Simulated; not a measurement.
**A computed series for Na3Sb: response to strain**

Take Na$_{3}$Sb (space group P6_3/mmc, No. 194; a = 5.3122 Å, c = 9.4529 Å) as the base. Axes: x lies along a and z along c of the hexagonal cell.

Strains are applied to the cell and any free atomic positions relax.

Method: Kohn–Sham DFT with the PBEsol functional, run with PAW and 420 eV plane waves, without spin-orbit coupling.

Notes on the quantities. energy relative to the base: free energy F.

| uniaxial strain ε_zz (%) | energy relative to the base (meV/atom) |
|---|---|
| 0 | 0.0 |
| 0.75 | 0.2 |
| 1.5 | 0.9 |
| 2.25 | ? |
| 3 | 3.6 |

Problem. Fit ΔE = Aε² + Bε³ (ε in %) to the rows shown and predict the withheld row.

Solution. Least squares on the printed values gives A = 0.393 and B = 0.0025 meV/atom (largest residual 0.0 meV/atom); this predicts 2.0 meV/atom, and the run gives 2.1 meV/atom, in agreement.

Stability against distortions was not tested.
